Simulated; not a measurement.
Consider Au in the fcc (Cu type) structure (space group Fm-3m, No. 225; a = 4.083 Å; relaxed with 0.1 eV smearing). Axes: x, y, z lie along the cube axes.

Calculations: PBEsol, no spin-orbit coupling.

For the base:

Shortest interatomic distance: 2.887 Å
Pressure: 0.0 GPa

Now apply this change: compressive biaxial strain of 0.83 % in the plane normal to [111], as in epitaxy on a mismatched substrate; the out-of-plane cell vector and the atoms relax.

**Question.** Predict the new pressure.

**Answer.** The pressure (mean of the normal stresses, compression positive) goes from zero to 1.1 GPa.

Whether these cells are dynamically stable was not tested.
